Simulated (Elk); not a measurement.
Converging the basis cutoff: Pt (Fm-3m, 1 atom in the cell)

```yaml
crystal:
  lattice:
    - [0.00000, 1.95412, 1.95412]
    - [1.95412, 0.00000, 1.95412]
    - [1.95412, 1.95412, 0.00000]
  atoms:
    - { symbol: Pt, position: [0.00000, 0.00000, 0.00000] }
```

Level of theory: PBEsol, all-electron FP-LAPW, Elk's shipped species files, APW+lo basis with extra local orbitals in Elk 10.2.4.

Base settings: xctype = 22; rgkmax = 8; swidth = 0.00367493 Ha; ngridk = 5 5 5; gmaxvr = 16 1/bohr; nxlo = 2; lorbcnd = true; rmtscf = 0.88; lmaxi = 3; maxscl = 100.

The second cell is the first with its lattice scaled by 0.98.

The mesh stays at the base's, so the ladder's end is converged at best in this setting alone.

Only quantities that move along the ladder and can be compared are tabulated.

The starting cell has typed, rounded lattice constants, without a prior relaxation at this level. Its lattice was rescaled by up to half a per cent. Spin polarisation is off. Values depend on the basis (sphere radii, cutoffs, local orbitals), which need not be converged. Without a gap this mesh is coarse (it stands for a supercell whose shortest vector is 14 Å).

Steps (rgkmax): 4.73; 5.06; 5.37; 5.66; 5.93; 6.2; 6.69; 7.16; 7.59; 8; 8.39; 8.76; 9.3; 9.8; 10.58.

Task: What is the coarsest rgkmax that holds the free energy within 5 meV/atom?

Result: Not settled: the last two steps still differ by 5.5 meV/atom, over half the tolerance, so the ladder does not show it.

Task: What is the state of the energy of the compressed cell less the first at the end of the ladder?

Result: Still drifting one way, by 1.8 meV/atom over the last two steps, so the last step is no safe reference.

```tsv
rgkmax	free energy less the last step's (meV/atom)	energy of the compressed cell less the first (meV/atom)
4.73	7292.61	-340.11
5.06	4968.94	-283.54
5.37	3462.61	-6.75
5.66	2465.86	137.85
5.93	1832.84	108.56
6.2	1339.19	67.62
6.69	667.24	74.24
7.16	369.31	44.72
7.59	185.60	90.47
8	85.73	99.07
8.39	48.83	94.46
8.76	27.16	90.42
9.3	11.27	93.28
9.8	5.52	94.14
10.58	0.00	95.05
```
